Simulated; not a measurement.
# Stacking variants in hypothetical P6_3/mmc SiS2

The parent structure is SiS$_{2}$ in the 2H-MoS2 type structure (space group P6_3/mmc, No. 194; a hypothetical phase, not in the database extracts checked; layered, stacked along the Cartesian z axis).

```yaml
crystal:
  lattice:
    - [3.20964, 0.00000, 0.00000]
    - [-1.60482, 2.77963, 0.00000]
    - [0.00000, 0.00000, 11.76702]
  atoms:
    - { symbol: Si, position: [0.33333, 0.66667, 0.25000] }
    - { symbol: Si, position: [0.66667, 0.33333, 0.75000] }
    - { symbol: S, position: [0.33333, 0.66667, 0.62628] }
    - { symbol: S, position: [0.66667, 0.33333, 0.12628] }
    - { symbol: S, position: [0.66667, 0.33333, 0.37372] }
    - { symbol: S, position: [0.33333, 0.66667, 0.87372] }
```

Each stacking is fully relaxed; a/√3 is a third of the long diagonal of a hexagonal layer's cell, and shifts in brackets are in units of the in-plane vectors.

Method: PBE-D3(BJ)/PAW, without spin-orbit coupling.

Notes on the quantities. energy relative to the base: σ→0; to 0.01 eV only: unlike meshes or grids.

| change | energy relative to the base | volume per atom |
|---|---|---|
| base | 0.00 eV/atom | 17.50 Å³ |
| two layers a cell, second turned by 180° and shifted by a/√3 one way, start P6_3/mmc | +0.03 eV/atom | 19.73 Å³ |
| one layer a cell, next layer not shifted, start P-6m2 | +0.03 eV/atom | 19.74 Å³ |
| two layers a cell, second turned by 180° and shifted by a/√3 the other way, start P6_3/mmc | 0.00 eV/atom | 17.43 Å³ |
| two layers a cell, second shifted by a/√3 one way, start P-6m2 | 0.00 eV/atom | 17.45 Å³ |
| one layer a cell, next layer shifted by a/√3 one way, start R3m | 0.00 eV/atom | 17.27 Å³ |

Stability against distortions was not tested. All final runs are without spin polarisation.
